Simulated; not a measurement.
Start from AgI in the wurtzite structure (space group P6_3mc, No. 186; a = 4.560 Å, c = 7.450 Å). Axes: x lies along a and z along c of the hexagonal cell.

Calculations: PBEsol/PAW, scalar-relativistic without spin-orbit coupling.

Strains are applied to the cell and any free atomic positions relax; under biaxial strain the out-of-plane vector relaxes too.

One change was made to it. Results:

| quantity | base | after |
|---|---|---|
| valence-band top at Γ (three highest levels, from the VBM) | 0.00, 0.00, -0.07 eV | 0.00, -0.07, -0.09 eV |
| pressure (mean of the normal stresses, compression positive) | 0.00 GPa | -1.23 GPa |

Task: Which change produced these results?
(A) biaxial strain +0.44 %, plane normal [001], relaxed out of plane
(B) biaxial strain −1.53 %, plane normal [001], relaxed out of plane
(C) uniaxial strain ε_yy = +4.02 %

Result: C, uniaxial strain ε_yy = +4.02 %. For comparison, the valence-band top at Γ in the other runs: biaxial strain +0.44 %, plane normal [001], relaxed out of plane gives 0.00, 0.00, -0.07 eV; biaxial strain −1.53 %, plane normal [001], relaxed out of plane gives 0.00, 0.00, -0.10 eV.

Spin-orbit coupling, missing from the scalar runs, can matter with I. The levels and masses belong to the bands next to the band gap. No phonon test of stability was made.
